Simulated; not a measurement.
GaP (F-43m): ε∞ = 10.63, static ε₀ = 12.62, effective LO energy 48.2 meV, electron mass 0.338 mₑ (band masses from r2SCAN with spin-orbit coupling, rigid bands in cell and atoms relaxed with r2SCAN; dielectric constants and zone-centre modes from PBEsol on its own relaxed cell).

Work out the Fröhlich coupling α = (1/ε∞ − 1/ε₀) √(m Ry/ħω_LO) and what it means for transport at 300 K.

1/ε∞ − 1/ε₀ = 0.0149 and √(m × 13.606 eV/ħω) = 9.77, so α = 0.145; in weak coupling the polaron mass is about m(1 + α/6). By the iterated Boltzmann equation for weak coupling, the polar-phonon-limited mobility is 1250 cm²/(V·s) at 300 K (3800 at 200 K, 710 at 400 K).

Model: isotropic Fröhlich coupling of one parabolic band to one effective longitudinal optical (LO) phonon, from the dielectric constants and phonon modes at the zone centre, chosen so that α equals the sum over the polar modes. Acoustic, nonpolar, intervalley and impurity scattering are left out, and they lower the mobility further; with several valleys or bands the averaged mass is a rough stand-in. Semilocal functionals tend to overestimate ε∞, which makes α low and the mobility high.
